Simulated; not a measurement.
The parent structure is BeTe in the zinc blende structure (space group F-43m, No. 216; a = 5.664 Å). Axes: x, y, z lie along the cube axes.

All numbers come from PBE, no SOC, earlier PAW set.

Strains are applied to the cell and any free atomic positions relax; under biaxial strain the out-of-plane vector relaxes too; under stress the whole cell relaxes.

One change was made to it. Results:

| quantity | base | after |
|---|---|---|
| smallest direct gap | 3.64 eV | 3.62 eV |
| band gap | 2.03 eV | 2.00 eV |

**Question.** What was done to the base?
A. uniaxial stress, 0.5 GPa tension along z
B. isotropic strain −1.73 %
C. biaxial strain +0.94 %, plane normal [001], relaxed out of plane
D. tensor shear ε_xz = +1.33 %
E. biaxial strain −1.04 %, plane normal [001], relaxed out of plane

**Answer.** A, uniaxial stress, 0.5 GPa tension along z. For comparison, the band gap in the other runs: biaxial strain −1.04 %, plane normal [001], relaxed out of plane gives 1.92 eV; biaxial strain +0.94 %, plane normal [001], relaxed out of plane gives 1.93 eV; isotropic strain −1.73 % gives 1.90 eV; tensor shear ε_xz = +1.33 % gives 1.88 eV.

Spin-orbit coupling, missing from the scalar runs, can matter with Te. Beyond what the load breaks, stability against distortions was not tested.
